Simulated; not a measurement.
Start of a relaxation of PtS2 on PtS2 (PtS2 octahedral (1T); facing S atop S, which symmetry holds and which is mostly a maximum against sliding):

```
CELL_PARAMETERS angstrom
      3.54132     0.00000     0.00000
     -1.77066     3.06688     0.00000
      0.00000     0.00000    26.02000
ATOMIC_POSITIONS crystal
  S  0.66667 0.33333 0.34589
  Pt 0.00000 0.00000 0.39316
  S  0.33333 0.66667 0.44043
  S  0.33333 0.66667 0.55957
  Pt 0.66667 0.33333 0.60684
  S  0.00000 0.00000 0.65411
```

The numbers are results of PBE (plane waves to 420 eV, PAW), not measurements. Spin–orbit coupling is left out. Its k-point mesh 9×9×1, Fermi–Dirac width 0.01 eV. A dipole correction is on.

Without a dispersion term the force test is met over a range of spacings. Held fixed: the whole cell; free forces relaxed under 0.012 eV/Å.

Q: What does it relax into, and how much energy is released?

A: The energy falls by 0.175 eV, and the end has space group P-3m1, which the start had and the run cannot lower; the largest move of an atom within the cell is 0.764 Å (S1).

```
CELL_PARAMETERS angstrom
      3.54132     0.00000     0.00000
     -1.77066     3.06688     0.00000
      0.00000     0.00000    26.02000
ATOMIC_POSITIONS crystal
  S  0.66667 0.33333 0.31654
  Pt 0.00000 0.00000 0.36448
  S  0.33333 0.66667 0.41242
  S  0.33333 0.66667 0.58758
  Pt 0.66667 0.33333 0.63552
  S  0.00000 0.00000 0.68346
```
